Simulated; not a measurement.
# NH3 on the 1x1 (100) surface of monoclinic ZrO2 (cut with top plane 2 O), one in a 1x1 cell, started at the site 'top O'

Host crystal: monoclinic ZrO2, with a band gap (PBE, scalar-relativistic without spin-orbit coupling).

All values below come from PBE (plane waves to 420 eV, PAW).

Set-up: 28 atoms, 9.4 Å thick at the start under the adsorbate (thin: gaps and levels are the slab's own); mesh 4x4x1; 0.01 eV smearing; dipole correction on; 12 atoms held, the rest relaxed; no symmetry held; no spin, no spin-orbit, no U, no dispersion correction. At the end it is bonded to Zr. In PBE it is, or lies within 0.03 eV of, the lowest of the starts that converged.

```json
{
  "adsorption energy against NH3(g)": "-1.24 eV",
  "gap_of_the_slab_on_its_k_mesh": "3.52 eV",
  "highest_filled_level_below_the_top_vacuum_level": "5.23 eV",
  "change_of_the_step_from_the_bottom_to_the_top_vacuum_level_against_the_clean_slab": "-2.02 eV",
  "energy_released_by_relaxation": "4.92 eV",
  "height of the binding atom over the mean of the host atoms within 0.3 Å of the top one": "0.904 Å",
  "nearest_host_atoms_of_the_binding_atom": "Zr at 2.39 Å, O at 2.86 Å, O at 2.95 Å",
  "largest_move_of_a_host_atom": "0.21 Å",
  "caution": "the clean host was not checked against rearrangement in a larger or rattled cell",
  "note": "in the relaxation the adsorbate left its starting site by 2.8 Å",
  "cost": "about 50 core-minutes (a rough figure)"
}
```

A negative adsorption energy means that the adsorbate is more stable on the surface than in its reference.
